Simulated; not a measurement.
# YCo5: alloy series

The parent structure is YCo₅ (space group P6/mmm, No. 191; ferromagnetic).

YCo5 is modelled in the hexagonal space group P6/mmm (No. 191), Pearson symbol hP6. Conventional cell: a = b = 4.839 Å, c = 3.895 Å, α = β = 90.00°, γ = 120.00°. Y on 1a is surrounded by 6 Co at 2.794 Å and 12 Co at 3.106 Å and 2 Y at 3.895 Å. Co1 on 2c sees 6 Co at 2.397 Å and 3 Co at 2.794 Å and 3 Y at 2.794 Å. Co2 on 3g is coordinated by 8 Co at 2.397–2.419 Å and 4 Y at 3.106 Å. (Neighbours: up to the widest gap in distance over summed covalent radii, below 1.35, at either atom.)

The other end (x = 1) is YRh5 (space group P6/mmm, No. 191; a model cell): 16.34 Å³/atom, gap zero.

Rh replaces a fraction x of Co; each row is one arrangement (x, atoms in the cell, starting space group or random), fully relaxed.

Level of theory: PBEsol, no SOC.

| Rh fraction x | volume per atom (Å³/atom) |
|---|---|
| 0 | 13.163 |
| 0.2 (P-6m2, 6 atoms) | ? |
| 0.4 (Cmmm, 6 atoms) | 14.410 |
| 0.6 (Amm2, 6 atoms) | 15.102 |
| 0.6 (Cmmm, 6 atoms) | 15.087 |
| 1 | 16.344 |

Problem. Fit V(x) = (1 − x) V(0) + x V(1) − b x(1 − x) with the ends held (b = 0 is Vegard's rule) to the rows shown and predict the withheld row.

Solution. Least squares on the printed values gives b = -0.03 Å³/atom, against 13.799 Å³/atom from the straight line alone (largest residual 0.032 Å³/atom); this predicts 13.804 Å³/atom, and the run gives 13.939 Å³/atom, 0.135 higher.

Other magnetic orders, which the real material may have, were not ruled out. These are small ordered cells, not random alloys; other orderings at the same x differ. No phonon test of stability was made. Spin-polarised in the final run: YCo4Rh, base, YCo3Rh2 and YCo2Rh3; the other runs are not.
